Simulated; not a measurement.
**Habitual settings against a tight run: Be₂Ag (Fd-3m, 6 atoms in the cell)**

Self-consistent single point.

```xyz
6
Lattice="0.0000 3.2045 3.2045 3.2045 0.0000 3.2045 3.2045 3.2045 0.0000" Properties=species:S:1:pos:R:3 pbc="T T T"
Be     2.4033     2.4033     4.0056
Be     2.4033     4.0056     2.4033
Be     4.0056     4.0056     4.0056
Be     4.0056     2.4033     2.4033
Ag     1.6022     1.6022     1.6022
Ag     0.0000     0.0000     0.0000
```

Method: PBEsol, harder PAW files (source: dft) made with PBE (plane waves).

Base settings: basis.ecutwfc = 960 eV; kpoints.mp_grid.grid = 9 9 9; hamiltonian.xc = pbesol; hamiltonian.pseudopotentials = {kind: paw, source: dft}; scf.occupations.method = methfessel_paxton; scf.occupations.width = 0.1 eV.

Tight run (finer mesh or higher cutoff; not a proven limit): basis.ecutwfc: 960 eV → 1345 eV; kpoints.mp_grid.grid: 9 9 9 → 13 13 13; scf.convergence.dr2_threshold: default (1e-07 eV) → 1e-09 eV. It gave Fermi level (on the code's own zero) 14.32 eV; pressure -4.23 GPa.

Quick runs, as changes from the base:
- A: the base itself
- B: basis.ecutwfc: 960 eV → 670 eV; kpoints.mp_grid.grid: 9 9 9 → 4 4 4; scf.convergence.dr2_threshold: default (1e-07 eV) → 0.0001 eV

The count of work is k-points × plane waves × bands × iterations; it is no time. 

Pressures in the table are the program's without its Pulay estimate, at a fixed set of plane waves; the tight run's value above holds the estimate.

The starting cell comes from a database of computed structures (which also holds hypothetical and non-ambient phases and stackings), without a prior relaxation at this level. Its lattice was rescaled by a random factor within 2.5 % of one. In the base run, with a pressure of about -4 GPa the cell is away from its equilibrium volume at this level.

| run | energy less tight (meV/atom) | pressure less tight (GPa) | count of work / tight |
|---|---|---|---|
| A | 0.7 | 0.08 | 0.22 |
| B | 13.3 | 0.11 | 0.023 |

Among the runs at the tight run's level, the energy misses run from 0.7 to 13.3 meV/atom.

Left out of this page: 4 runs of the series unsound by tests on forces, stress, charge or solver warnings.

Keys are those of the program.
